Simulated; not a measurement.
The (210) surface of RuAl in its 1x1 cell (cut with top plane Ru, bottom plane Ru), outermost plane spacing 0.67 Å in the ideal cut (one of several cuts of this face), with 1 Ru a cell over the bulk's ratio

Level of theory: PBE (plane waves to 420 eV, PAW).

Slab: 17 atoms, Al8Ru9, 10.7 Å thick at the start; k 12x6x1, smearing 0.1 eV, dipole-corrected; all atoms relaxed; symmetry of the start imposed; no spin, no spin-orbit, no U.

```yaml
work_function_of_the_top_face: 4.44 eV
energy_released_by_relaxation: 0.27 eV
cost: around 12 core-minutes (rough)
```
